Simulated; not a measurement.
Y on the 1x1 (100) surface of rock-salt TiC (cut with top plane C + Ti), one in a 2x2 cell, started at the site 'hollow C-C-Ti-Ti'

Host crystal: rock-salt TiC, a metal or without a clear band gap (PBE).

Level of theory: PBE (plane waves to 420 eV, PAW).

Set-up: 33 atoms, 6.6 Å thick at the start under the adsorbate (thin: gaps and levels are the slab's own); mesh 5x5x1; 0.1 eV smearing; dipole correction on; 16 atoms held, the rest relaxed; symmetry of the start imposed; no spin, no spin-orbit, no U, no dispersion correction. At the end its nearest neighbours are 2 C and 2 Ti. In PBE it is, or lies within 0.03 eV of, the lowest of the starts that converged.

The adsorption energy against an atom of hcp Y is 0.92 eV. The work function of the top face is 2.54 eV. The change of the work function is -1.91 eV. The change of the step from the bottom to the top vacuum level, against the clean slab comes out as -1.89 eV and the energy released by relaxation is 2.01 eV. The height of the binding atom over the mean of the host atoms within 0.3 Å of the top one is 1.974 Å. The nearest host atoms of the binding atom comes out as C at 2.37 Å, C at 2.37 Å, Ti at 2.80 Å and the largest move of a host atom is 0.24 Å. The cost is very roughly 14 core-minutes.

A negative adsorption energy means that the adsorbate is more stable on the surface than in its reference.
